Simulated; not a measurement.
The parent structure is KTaO$_{3}$ in the cubic perovskite structure (space group Pm-3m, No. 221; a = 4.0244 Å). Axes: x, y, z lie along the cube axes.

Computed with PBE/PAW, no spin-orbit coupling.

For the base:

```
Quantity               Value
-------------------  -------
Smallest direct gap  2.78 eV
Band gap             2.16 eV
```

Modification: biaxial strain +0.50 %, plane normal [111], relaxed out of plane (Cartesian); in-plane vectors clamped, the third vector and the atoms free.

Q: Predict the new smallest direct gap, band gap, electron mass and out-of-plane strain.

A: The smallest direct gap shrinks by 0.05 eV to 2.73 eV; the band gap shrinks by 0.036 eV (2.16 eV → 2.13 eV); the electron mass amounts to 0.49 mₑ out of plane, 0.38 mₑ in plane (at Γ); the out-of-plane strain amounts to -0.38 %.

Spin-orbit coupling, missing from the scalar runs, can matter with Ta. Effective masses come from finite differences of ±0.01 Å⁻¹. Stability against distortions was not tested.
